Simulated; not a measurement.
Start of a relaxation of (CdSe)1/(MgSe)9 wurtzite (10-10) superlattice on MgSe (MgSe held in this type, which need not be the stable form):

```yaml
crystal:
  lattice:
    - [4.25753, 0.00000, 0.00000]
    - [0.00000, 6.86427, 0.00000]
    - [0.00000, 0.00000, 37.10309]
  atoms:
    - { symbol: Cd, position: [0.00000, 0.00000, 0.00000] }
    - { symbol: Se, position: [0.00000, 0.37600, 0.00000] }
    - { symbol: Cd, position: [0.50000, 0.50000, 0.03522] }
    - { symbol: Se, position: [0.50000, 0.87600, 0.03522] }
    - { symbol: Mg, position: [0.50000, 0.00000, 0.10357] }
    - { symbol: Se, position: [0.50000, 0.37600, 0.10357] }
    - { symbol: Mg, position: [0.00000, 0.50000, 0.13669] }
    - { symbol: Se, position: [0.00000, 0.87600, 0.13669] }
    - { symbol: Mg, position: [0.00000, 0.00000, 0.20294] }
    - { symbol: Se, position: [0.00000, 0.37600, 0.20294] }
    - { symbol: Mg, position: [0.50000, 0.50000, 0.23606] }
    - { symbol: Se, position: [0.50000, 0.87600, 0.23606] }
    - { symbol: Mg, position: [0.50000, 0.00000, 0.30231] }
    - { symbol: Se, position: [0.50000, 0.37600, 0.30231] }
    - { symbol: Mg, position: [0.00000, 0.50000, 0.33543] }
    - { symbol: Se, position: [0.00000, 0.87600, 0.33543] }
    - { symbol: Mg, position: [0.00000, 0.00000, 0.40168] }
    - { symbol: Se, position: [0.00000, 0.37600, 0.40168] }
    - { symbol: Mg, position: [0.50000, 0.50000, 0.43480] }
    - { symbol: Se, position: [0.50000, 0.87600, 0.43480] }
    - { symbol: Mg, position: [0.50000, 0.00000, 0.50105] }
    - { symbol: Se, position: [0.50000, 0.37600, 0.50105] }
    - { symbol: Mg, position: [0.00000, 0.50000, 0.53417] }
    - { symbol: Se, position: [0.00000, 0.87600, 0.53417] }
    - { symbol: Mg, position: [0.00000, 0.00000, 0.60042] }
    - { symbol: Se, position: [0.00000, 0.37600, 0.60042] }
    - { symbol: Mg, position: [0.50000, 0.50000, 0.63354] }
    - { symbol: Se, position: [0.50000, 0.87600, 0.63354] }
    - { symbol: Mg, position: [0.50000, 0.00000, 0.69979] }
    - { symbol: Se, position: [0.50000, 0.37600, 0.69979] }
    - { symbol: Mg, position: [0.00000, 0.50000, 0.73291] }
    - { symbol: Se, position: [0.00000, 0.87600, 0.73291] }
    - { symbol: Mg, position: [0.00000, 0.00000, 0.79916] }
    - { symbol: Se, position: [0.00000, 0.37600, 0.79916] }
    - { symbol: Mg, position: [0.50000, 0.50000, 0.83228] }
    - { symbol: Se, position: [0.50000, 0.87600, 0.83228] }
    - { symbol: Mg, position: [0.50000, 0.00000, 0.89853] }
    - { symbol: Se, position: [0.50000, 0.37600, 0.89853] }
    - { symbol: Mg, position: [0.00000, 0.50000, 0.93165] }
    - { symbol: Se, position: [0.00000, 0.87600, 0.93165] }
```

Calculation: PBE (plane waves to 420 eV, PAW). No spin–orbit coupling. Its k-point mesh 6×4×1, Fermi–Dirac width 0.01 eV.

Held fixed: cell quantities a, b, angles; free forces relaxed under 0.02 eV/Å.

### Question
What does it relax into, and how much energy is released?

### Answer
The energy falls by 0.082 eV, and the end has space group Pmn2_1, which the start had and the run cannot lower.

```yaml
crystal:
  lattice:
    - [4.25753, 0.00000, 0.00000]
    - [0.00000, 6.86427, 0.00000]
    - [0.00000, 0.00000, 37.09517]
  atoms:
    - { symbol: Cd, position: [0.00000, 0.99865, 0.99963] }
    - { symbol: Se, position: [0.00000, 0.38568, 0.99802] }
    - { symbol: Cd, position: [0.50000, 0.49865, 0.03560] }
    - { symbol: Se, position: [0.50000, 0.88568, 0.03720] }
    - { symbol: Mg, position: [0.50000, 0.99890, 0.10384] }
    - { symbol: Se, position: [0.50000, 0.37582, 0.10409] }
    - { symbol: Mg, position: [0.00000, 0.49871, 0.13673] }
    - { symbol: Se, position: [0.00000, 0.87668, 0.13672] }
    - { symbol: Mg, position: [0.00000, 0.99786, 0.20299] }
    - { symbol: Se, position: [0.00000, 0.37660, 0.20299] }
    - { symbol: Mg, position: [0.50000, 0.49797, 0.23610] }
    - { symbol: Se, position: [0.50000, 0.87667, 0.23610] }
    - { symbol: Mg, position: [0.50000, 0.99816, 0.30234] }
    - { symbol: Se, position: [0.50000, 0.37690, 0.30236] }
    - { symbol: Mg, position: [0.00000, 0.49822, 0.33546] }
    - { symbol: Se, position: [0.00000, 0.87695, 0.33545] }
    - { symbol: Mg, position: [0.00000, 0.99831, 0.40169] }
    - { symbol: Se, position: [0.00000, 0.37705, 0.40171] }
    - { symbol: Mg, position: [0.50000, 0.49834, 0.43482] }
    - { symbol: Se, position: [0.50000, 0.87708, 0.43480] }
    - { symbol: Mg, position: [0.50000, 0.99837, 0.50105] }
    - { symbol: Se, position: [0.50000, 0.37711, 0.50107] }
    - { symbol: Mg, position: [0.00000, 0.49837, 0.53417] }
    - { symbol: Se, position: [0.00000, 0.87711, 0.53416] }
    - { symbol: Mg, position: [0.00000, 0.99834, 0.60041] }
    - { symbol: Se, position: [0.00000, 0.37708, 0.60042] }
    - { symbol: Mg, position: [0.50000, 0.49831, 0.63353] }
    - { symbol: Se, position: [0.50000, 0.87705, 0.63351] }
    - { symbol: Mg, position: [0.50000, 0.99822, 0.69976] }
    - { symbol: Se, position: [0.50000, 0.37695, 0.69977] }
    - { symbol: Mg, position: [0.00000, 0.49816, 0.73289] }
    - { symbol: Se, position: [0.00000, 0.87690, 0.73286] }
    - { symbol: Mg, position: [0.00000, 0.99797, 0.79912] }
    - { symbol: Se, position: [0.00000, 0.37667, 0.79912] }
    - { symbol: Mg, position: [0.50000, 0.49786, 0.83223] }
    - { symbol: Se, position: [0.50000, 0.87660, 0.83223] }
    - { symbol: Mg, position: [0.50000, 0.99871, 0.89849] }
    - { symbol: Se, position: [0.50000, 0.37668, 0.89851] }
    - { symbol: Mg, position: [0.00000, 0.49890, 0.93139] }
    - { symbol: Se, position: [0.00000, 0.87582, 0.93114] }
```
